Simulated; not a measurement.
A set of cells, compared by their size of the site moment on H.

Cell A: a supercell of 72 sites of MgH2 (rutile, P4₂/mnm) with Li on a Mg site (6 H at 1.92–2.00 Å); an odd number of electrons, k-point mesh 3×3×3.
```xyz
72
Lattice="9.0325 0.0000 0.0000 0.0000 9.0325 0.0000 0.0000 0.0000 9.0391" Properties=species:S:1:pos:R:3 pbc="T T T"
Mg     2.2540     2.2623     1.5065
Mg     0.0000     0.0000     0.0055
H      3.1772     3.1185     0.0063
H      1.3977     1.3391     0.0063
H      3.6353     0.8809     1.5065
H      0.8850     3.6312     1.5065
Mg     2.2456     2.2707     4.5139
Mg     0.0000     0.0000     3.0076
H      3.1772     3.1185     3.0067
H      1.3977     1.3391     3.0067
H      3.6279     0.8884     4.5165
H      0.9074     3.6089     4.4943
Mg     2.2456     2.2707     7.5383
Mg     0.0000     0.0000     6.0261
H      3.1935     3.1048     6.0261
H      1.4115     1.3228     6.0261
H      3.6279     0.8884     7.5357
H      0.9074     3.6089     7.5579
Mg     2.2671     6.7834     1.5065
Mg     0.0000     4.5163    -0.0366
H      3.1394     7.6557    -0.0143
H      1.3760     5.8922     0.0174
H      3.6228     5.3914     1.5065
H      0.8751     8.1390     1.5065
Mg     2.2320     6.7483     4.5301
Mg     0.0000     4.5163     3.0496
H      3.1394     7.6557     3.0274
H      1.3760     5.8922     2.9957
H      3.6065     5.3745     4.5187
H      0.8582     8.1228     4.5187
Mg     2.2320     6.7483     7.5220
Li     0.0000     4.5163     6.0261
H      3.1439     7.6601     6.0261
H      1.3554     5.8717     6.0261
H      3.6065     5.3745     7.5335
H      0.8582     8.1228     7.5335
Mg     6.7654     2.2491     1.5065
Mg     4.5163     0.0000    -0.0010
H      7.6566     3.1403     0.0174
H      5.8931     1.3769    -0.0143
H      8.1574     0.8935     1.5065
H      5.4098     3.6412     1.5065
Mg     6.8005     2.2843     4.5301
Mg     4.5163     0.0000     3.0141
H      7.6566     3.1403     2.9957
H      5.8931     1.3769     3.0274
H      8.1743     0.9097     4.5187
H      5.4260     3.6580     4.5187
Mg     6.8005     2.2843     7.5220
Mg     4.5163     0.0000     6.0261
H      7.6771     3.1609     6.0261
H      5.8887     1.3724     6.0261
H      8.1743     0.9097     7.5335
H      5.4260     3.6580     7.5335
Mg     6.7786     6.7703     1.5065
Mg     4.5163     4.5163     0.0055
H      7.6348     7.6934     0.0063
H      5.8554     5.9140     0.0063
H      8.1475     5.4013     1.5065
H      5.3972     8.1516     1.5065
Mg     6.7869     6.7619     4.5139
Mg     4.5163     4.5163     3.0076
H      7.6348     7.6934     3.0067
H      5.8554     5.9140     3.0067
H      8.1251     5.4237     4.4943
H      5.4047     8.1441     4.5165
Mg     6.7869     6.7619     7.5383
Mg     4.5163     4.5163     6.0261
H      7.6211     7.7097     6.0261
H      5.8391     5.9277     6.0261
H      8.1251     5.4237     7.5579
H      5.4047     8.1441     7.5357
```

Cell B: a supercell of 72 sites of MgH2 (rutile, P4₂/mnm) with two times Li on a Mg site (6 H at 1.93–1.99 Å); Li on a Mg site (6 H at 1.92–1.97 Å); the closest two of these centres are 5.5 Å apart, the farthest 6.4 Å; an odd number of electrons, k-point mesh 3×3×3.
```xyz
72
Lattice="9.0325 0.0000 0.0000 0.0000 9.0325 0.0000 0.0000 0.0000 9.0391" Properties=species:S:1:pos:R:3 pbc="T T T"
Mg     2.2581     2.2581     1.5489
Li     0.0029     0.0029     0.0000
H      3.1428     3.1428     0.0000
H      1.3735     1.3735     0.0000
H      3.6323     0.8839     1.4964
H      0.8839     3.6323     1.4964
Li     2.2581     2.2581     4.5196
Mg     0.0119     0.0119     2.9748
H      3.1575     3.1575     3.0110
H      1.3587     1.3587     3.0110
H      3.6123     0.9040     4.5196
H      0.9040     3.6123     4.5196
Mg     2.2581     2.2581     7.4903
Mg     0.0119     0.0119     6.0644
H      3.1575     3.1575     6.0281
H      1.3587     1.3587     6.0281
H      3.6323     0.8839     7.5428
H      0.8839     3.6323     7.5428
Mg     2.2581     6.7744     1.5065
Mg    -0.0044     4.5207     0.0000
H      3.1545     7.6689     0.0000
H      1.3618     5.8799     0.0000
H      3.6187     5.4407     1.5161
H      0.8975     8.1081     1.5161
Mg     2.2581     6.7744     4.5196
Mg     0.0281     4.4882     3.0323
H      3.1387     7.6803     3.0195
H      1.3776     5.8686     3.0195
H      3.6595     5.4414     4.5196
H      0.8568     8.1075     4.5196
Mg     2.2581     6.7744     7.5326
Mg     0.0281     4.4882     6.0069
H      3.1387     7.6803     6.0196
H      1.3776     5.8686     6.0196
H      3.6187     5.4407     7.5230
H      0.8975     8.1081     7.5230
Mg     6.7744     2.2581     1.5065
Mg     4.5207    -0.0044     0.0000
H      7.6689     3.1545     0.0000
H      5.8799     1.3618     0.0000
H      8.1081     0.8975     1.5161
H      5.4407     3.6187     1.5161
Mg     6.7744     2.2581     4.5196
Mg     4.4882     0.0281     3.0323
H      7.6803     3.1387     3.0195
H      5.8686     1.3776     3.0195
H      8.1075     0.8568     4.5196
H      5.4414     3.6595     4.5196
Mg     6.7744     2.2581     7.5326
Mg     4.4882     0.0281     6.0069
H      7.6803     3.1387     6.0196
H      5.8686     1.3776     6.0196
H      8.1081     0.8975     7.5230
H      5.4407     3.6187     7.5230
Mg     6.7744     6.7744     1.5046
Li     4.5134     4.5134     0.0000
H      7.6717     7.6717     0.0000
H      5.8771     5.8771     0.0000
H      8.1480     5.4008     1.5226
H      5.4008     8.1480     1.5226
Mg     6.7744     6.7744     4.5196
Mg     4.5044     4.5044     2.9748
H      7.6634     7.6634     3.0156
H      5.8855     5.8855     3.0156
H      8.1417     5.4071     4.5196
H      5.4071     8.1417     4.5196
Mg     6.7744     6.7744     7.5345
Mg     4.5044     4.5044     6.0644
H      7.6634     7.6634     6.0235
H      5.8855     5.8855     6.0235
H      8.1480     5.4008     7.5166
H      5.4008     8.1480     7.5166
```

Computed with an electronic-structure code (plane waves, PAW), its PAW set soft_1, cutoff 420 eV, 500 eV for r2SCAN. The structures are at rest with PBE, within the held lattices; other levels are single points on them. Neutral cells; Fermi-Dirac smearing of at most 0.05 eV in the solids, energies taken to zero width. The lattices are those relaxed with PBE, so at other levels the solids can be strained, which adds to the spread. Larger cells are relaxed from a start prepared with the learned potential CHGNet, on a coarser mesh till forces fall under 0.03 eV/Å, which some starts already meet. The structures are the rest points that the relaxations reached, not proven lowest. No search over spin orders was made beyond those shown. No correction for cell size. A dispersion term ran beside these levels; it doesn't touch the electrons. Spin density integrated in a sphere around each atom; mean over the atoms, with the range where they differ.

Task: Give the size of the site moment on H (μB) at the level r2SCAN, cell by cell.

Result: 
```tsv
system	r2SCAN
A	0.01 (0.00 to 0.09)
B	0.05 (0.01 to 0.15)
```

With r2SCAN the value differs by no more than 0.04 μB between the cells.

Task: And at the other levels?

Result: 
| cell | PBE |
|---|---|
| A | 0.00 |
| B | 0.02 (0.00 to 0.10) |

With PBE the value differs by no more than 0.02 μB between the cells. Cell A ended without spin polarisation there, despite its odd number of electrons: the hole is shared equally by both spin channels. A lower state with a moment isn't ruled out.

The program is an electronic-structure code.
